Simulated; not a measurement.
We look at the energy of the reaction as written. Reaction: cell B → cell A. A negative value means that the right-hand side lies lower.

Cell A: a sheet of composition Na2, 2 atoms, hexagonal cell of 3.70 Å (11.9 Å²), symmetry P-3m1 within 0.02 Å, 3.0 Å thick under 14 Å of vacuum, in-plane vectors relaxed; planes from bottom to top: Na × 2; a model cell; spin state with PBE: run without spin, k-point mesh 12×12×1.
```xyz
2
Lattice="3.7043 0.0000 0.0000 -1.8521 3.2080 0.0000 0.0000 0.0000 17.1871" Properties=species:S:1:pos:R:3 pbc="T T T"
Na     0.0000     2.1387    10.1006
Na     1.8521     1.0693     7.0864
```

Cell B: a sheet of composition Na2 built on Na (bcc, Im-3m) (111), with 1 atoms on that crystal's sites, 2 atoms, hexagonal cell of 5.94 Å (30.5 Å²), symmetry P6/mmm within 0.02 Å, 0.0 Å thick under 16 Å of vacuum, in-plane vectors held at the crystal's; planes from bottom to top: Na2, all atoms in one plane; spin state with PBE: run without spin, k-point mesh 9×9×1.
```yaml
crystal:
  lattice:
    - [5.93840, 0.00000, 0.00000]
    - [-2.96920, 5.14281, 0.00000]
    - [0.00000, 0.00000, 16.00000]
  atoms:
    - { symbol: Na, position: [0.33333, 0.66667, 0.50000] }
    - { symbol: Na, position: [0.66667, 0.33333, 0.50000] }
```

Computed with an electronic-structure code (plane waves, PAW), the program's default PAW set, cutoff 420 eV, 500 eV for r2SCAN. The structures are at rest with PBE, within the held lattices; other levels are single points on them. Neutral cells; Fermi-Dirac smearing of at most 0.10 eV in the solids, energies taken to zero width. The lattices are those relaxed with PBE or held as stated, so at other levels the solids can be strained, which adds to the spread. A dispersion term (D3(BJ), or D4 for r2SCAN) was computed beside these levels and is taken off wherever the name lacks it. Static lattices, no vibrational contributions. The cells' k-point meshes differ in density, so the last digit is unsettled. Cell A has symmetry P-3m1 within 0.02 Å and got no random move, so less symmetric positions, which may lie lower, weren't tried. Cell B has symmetry P6/mmm within 0.02 Å and got no random move, so less symmetric positions, which may lie lower, weren't tried.

Task: What is the computed value (r2SCAN)?

Result: -0.74 eV, for cell B → cell A.

Task: List the value at the remaining levels and say how far they part.

Result: 
```
Functional  value (eV)  less r2SCAN
----------  ----------  -----------
PBE              -0.65         0.09
```

The two levels differ by 0.09 eV, and both put cell A lower.

The program is a code for electronic structure.
